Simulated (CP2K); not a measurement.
Several settings converged on ZrCl₂ (R3m, 3 atoms in the cell)

```
CELL_PARAMETERS angstrom
      6.92219     0.00000     0.00000
      6.08985     3.29097     0.00000
      6.08985     1.54023     2.90829
ATOMIC_POSITIONS crystal
  Zr 0.00258 0.00258 0.00258
  Cl 0.41911 0.41911 0.41911
  Cl 0.24771 0.24771 0.24771
```

Base method: PBEsol, GPW, DZVP-MOLOPT-SR-GTH basis, GTH-PBE potentials (GTH_POTENTIALS) in CP2K.

Base settings: CUTOFF = 500 Ry; REL_CUTOFF = 60 Ry; SMEAR/METHOD = FERMI_DIRAC; ELECTRONIC_TEMPERATURE = 580.23 K; KPOINTS/SCHEME = MONKHORST-PACK 4 4 4; GAMMA_CENTERED = T; XC_FUNCTIONAL = PBE:PBESOL; Zr/BASIS_SET = DZVP-MOLOPT-SR-GTH-q12; Zr/POTENTIAL = GTH-PBE-q12; Cl/BASIS_SET = DZVP-MOLOPT-SR-GTH-q7.

Core times come from one kind of shared machine, to one figure; runs under 30 s give none.

**The k-point mesh**

Moved along: GAMMA_CENTERED.

Only quantities that move along the ladder and can be compared are tabulated.

```csv
KPOINTS/SCHEME,free energy less the last step's (meV/atom),pressure (GPa),largest difference of a force vector from the last step's (eV/Å),gap on the mesh (eV)
MONKHORST-PACK 2 2 2,54.04,-1.23,0.581,1.355
MONKHORST-PACK 3 3 3,21.63,-1.77,0.085,1.204
MONKHORST-PACK 4 4 4,2.11,-2.10,0.078,1.488
MONKHORST-PACK 5 5 5,-1.14,-2.09,0.012,1.381
MONKHORST-PACK 6 6 6,0.32,-2.06,0.003,1.010
MONKHORST-PACK 7 7 7,0.17,-2.07,0.002,1.159
MONKHORST-PACK 8 8 8,-0.05,-2.07,0.000,1.118
MONKHORST-PACK 10 10 10,0.01,-2.07,0.000,1.038
MONKHORST-PACK 12 12 12,0.00,-2.07,0.000,0.975
```

Coarsest KPOINTS/SCHEME that holds the pressure within 0.2 GPa of the last step, with all finer ones: MONKHORST-PACK 4 4 4; the step before is off by 0.30 GPa.

Coarsest KPOINTS/SCHEME that holds the forces within 0.005 eV/Å of the last step, with all finer ones: MONKHORST-PACK 6 6 6; the step before is off by 0.012 eV/Å.

The gap on the mesh jumps up and down from mesh to mesh; it is no smooth measure of convergence.

**Shifted k-point meshes**

In this ladder: GAMMA_CENTERED = default.

Shifted meshes do not hold Γ, so a gap read on them misses any band edge there.

Only quantities that move along the ladder and can be compared are tabulated.

| KPOINTS/SCHEME | free energy less the last step's (meV/atom) | pressure (GPa) | largest difference of a force vector from the last step's (eV/Å) | gap on the mesh (eV) |
|---|---|---|---|---|
| MONKHORST-PACK 2 2 2 | 56.23 | -1.21 | 0.588 | 1.535 |
| MONKHORST-PACK 4 4 4 | 2.11 | -2.10 | 0.078 | 1.529 |
| MONKHORST-PACK 6 6 6 | 0.32 | -2.06 | 0.003 | 1.009 |
| MONKHORST-PACK 8 8 8 | -0.04 | -2.07 | 0.000 | 1.132 |
| MONKHORST-PACK 10 10 10 | 0.01 | -2.07 | 0.000 | 1.046 |
| MACDONALD 11 11 11 0.04545454545 0.04545454545 0.04545454545 | 0.00 | -2.07 | 0.000 | 1.062 |

Coarsest KPOINTS/SCHEME that holds the pressure within 0.1 GPa of the last step, with all finer ones: MONKHORST-PACK 4 4 4; the step before is off by 0.85 GPa.

Coarsest KPOINTS/SCHEME that holds the forces within 0.02 eV/Å of the last step, with all finer ones: MONKHORST-PACK 6 6 6; the step before is off by 0.078 eV/Å.

Coarsest KPOINTS/SCHEME that holds the free energy within 5 meV/atom of the last step, with all finer ones: MONKHORST-PACK 4 4 4; the step before is off by 56 meV/atom.

The gap on the mesh jumps up and down from mesh to mesh; it is no smooth measure of convergence.

**The width of Fermi-Dirac smearing**

The mesh stays at the base's, so the ladder's end is converged at best in this setting alone.

Only quantities that move along the ladder and can be compared are tabulated.

```tsv
ELECTRONIC_TEMPERATURE	free energy less the last step's (meV/atom)	pressure (GPa)	largest difference of a force vector from the last step's (eV/Å)	core time / last (rough)
11604.5 K	-540.65	3.87	0.735	1
5802.26 K	-81.31	-0.57	0.253	1
2320.9 K	-1.58	-2.04	0.016	1
1160.45 K	-0.01	-2.10	0.000	1
232.09 K	0.00	-2.10	0.000	1
```

Widest ELECTRONIC_TEMPERATURE that holds the pressure within 0.1 GPa of the last step, with all finer ones: 2320.9 K; the step before is off by 1.5 GPa.

Widest ELECTRONIC_TEMPERATURE that holds the forces within 0.005 eV/Å of the last step, with all finer ones: 1160.45 K; the step before is off by 0.016 eV/Å.

Widest ELECTRONIC_TEMPERATURE that holds the free energy within 2 meV/atom of the last step, with all finer ones: 2320.9 K; the step before is off by 81 meV/atom.

On the base run: the starting cell comes from a database of computed structures (which also holds hypothetical and non-ambient phases and stackings), without a prior relaxation at this level. Its lattice was rescaled by up to half a per cent. One atom was moved a little off its site on purpose. Values carry the incompleteness of an atom-centred basis. The potentials were made for another functional than the one used. Another mesh or the band path of this cell gives a smaller gap, so this value is not converged in the mesh.
